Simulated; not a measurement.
Worked example: zone-centre phonon calculation of InSe (P-6m2, 8 atoms in the cell).

Level of theory: LDA (PW92), default PAW files made with PBE (plane waves).

```yaml
crystal:
  lattice:
    - [4.06757, 0.00000, 0.00000]
    - [-2.03378, 3.52262, 0.00000]
    - [0.00000, 0.00000, 18.14232]
  atoms:
    - { symbol: In, position: [0.00000, 0.00000, 0.57739] }
    - { symbol: In, position: [0.00000, 0.00000, 0.42261] }
    - { symbol: In, position: [0.33333, 0.66667, 0.92261] }
    - { symbol: In, position: [0.33333, 0.66667, 0.07739] }
    - { symbol: Se, position: [0.66667, 0.33333, 0.85300] }
    - { symbol: Se, position: [0.66667, 0.33333, 0.14700] }
    - { symbol: Se, position: [0.33333, 0.66667, 0.64702] }
    - { symbol: Se, position: [0.33333, 0.66667, 0.35298] }
```

Reference input (self-consistent single point, DFT, LDA (PW92), plane waves, default PAW files made with PBE): basis.ecutwfc = 420 eV; kpoints.mp_grid.grid = 6 6 1; hamiltonian.xc = lda; hamiltonian.pseudopotentials = {kind: paw} (the program's default PAW files); scf.occupations.method = fixed. This run's input differs from it in these lines:

```diff
@@ -24,6 +24,6 @@
   occupations: { method: fixed }
-output:
-  forces: true
-  eigenvalues: true
-  stress: true
+phonons:
+  method: dfpt
+  dielectric: true
+  rigid_motions: translations
```

Log, with long lists cut:

```
SCF iter   1: F=—  HF=-43365.225441 eV  |F-HF|=—  |Δ(HF+E_count)|=         —  Δρ=6.50e-3  dr2=1.05e-1  ethr=1.77e-3  ⟨swp⟩=4.8  Hψ=3069  notcnv=0  defer=127
all-band conjugate gradients solve this SCF's bands
preconditioner: auto → Resta (q_TF=auto, 2.385 Å⁻¹)
SCF iter   2: F=—  HF=-43365.198252 eV  |F-HF|=—  |Δ(HF+E_count)|=   2.72e-2  Δρ=2.68e-3  dr2=1.10e-2  ethr=9.04e-5  ⟨swp⟩=3.1  Hψ=1575  notcnv=0  defer=130
   [... lines left out ...]
SCF iter   8: F=—  HF=-43365.195795 eV  |F-HF|=—  |Δ(HF+E_count)|=   4.58e-8  Δρ=1.16e-6  dr2=6.31e-9  ethr=4.54e-11  ⟨swp⟩=2.0  Hψ=1564  notcnv=0  defer=100
SCF iter   9: F=—  HF=-43365.195795 eV  |F-HF|=—  |Δ(HF+E_count)|=   1.10e-9  Δρ=4.23e-7  dr2=7.51e-10  ethr=5.44e-12  ⟨swp⟩=2.0  Hψ=1564  notcnv=0  defer=100
SCF iter  10: F=—  HF=-43365.195795 eV  |F-HF|=—  |Δ(HF+E_count)|=  6.18e-10  Δρ=1.69e-7  dr2=2.59e-10  ethr=1.00e-12  ⟨swp⟩=13.3  Hψ=5542  notcnv=0
SCF iter  11: F=-43365.195795 eV  HF=-43365.195795 eV  |F-HF|=3.64e-11  |Δ(HF+E_count)|=  2.91e-11  Δρ=8.53e-8  dr2=5.68e-11  ethr=1.00e-12  ⟨swp⟩=6.0  Hψ=4069  notcnv=0
SCF 1 converged in 11 iterations: F = -43365.195795 eV  dr2 = 5.68e-11
DFPT response loops at q = (0, 0, 0) (fractional) …
DFPT response loops at Γ: preconditioner auto → none (the input reference at scf.mixing.eps_inf says where Resta's filter doesn't serve); β = 0.50 …
── the response to a field inside a basis, on 14×14×4 k-points: an SCF that follows is theirs, and a resumed run solves both again ──
Crystal: 8 atoms, lattice volume = 259.952 Å³
Bands: 59, of which v1, the nominal top of the filled ones, is band 58 counted from 1 (57 counted from 0)
k-points: 112 of 784 (irreducible under 4 space group operations, time reversal used)
   [... lines left out ...]
Crystal: 8 atoms, lattice volume = 259.952 Å³
WARN: field response: the 6×6×1 k-mesh looks too coarse for the field response at k = (0.0000, 0.0000, 0.0000), direct gap 0.464 eV …
Free energy (F): -43365.195795 eV
Fermi energy:    5.445142 eV
  k-mesh period / interband length: 18.1 Å / 2.40 Å = 7.57 at k = (0.0000, 0.0000, 0.0000), direct gap 0.464 eV — UNDER 14 …
   [... lines left out ...]
        -14.28      1             0.0000
          4.89      1             0.0001
          4.89      1             0.0000
   [... 14 lines left out ...]
  optical modes at Γ + LO–TO along q̂ = [0.0000, 0.0000, 1.0000]:
      ω (cm⁻¹)  modes    IR ((D/Å)²/amu)
        -14.28      1             0.0000
          4.89      2             0.0001
         39.19      2             0.0000
   [... 11 lines left out ...]
```

The ground state converged in 11 iterations; the run's three SCFs took 23 in all.

Summary of the result:
- Free energy E − TS (on the zero of these files) = -43365.1958 eV
- Top of the valence band (on the code's own zero) = 5.45 eV
- Gap on the k-point mesh = 0.46 eV
- Zone-centre frequencies (cm⁻¹; negative means imaginary) = -14, 0, 0, 0, 5, 5, 39, 39, 39, 39, 96, 97, 159, 159, 159, 159, 162, 162, 163, 163, 183, 188, 212, 212
- ε∞ at this k-point mesh, which may be far from converged in small-gap cells (xx, yy, zz) = 7.55, 7.55, 5.37
- Born charges at this mesh (mean of the diagonal, e) = In 1.88, In 1.88, In 1.88, In 1.88, Se -1.88, Se -1.88, Se -1.88, Se -1.88

The starting cell comes from a database of computed structures (which also holds hypothetical and non-ambient phases and stackings), without a prior relaxation at this level. Forces of up to 0.26 eV/Å remain on the atoms, so the imaginary mode is no evidence that relaxed InSe is unstable. Its lattice was rescaled by up to half a per cent. The frequencies listed for the zone centre hold no LO-TO term.

Cost on one core of a shared machine: roughly 20 min.

Keys are those of the program.
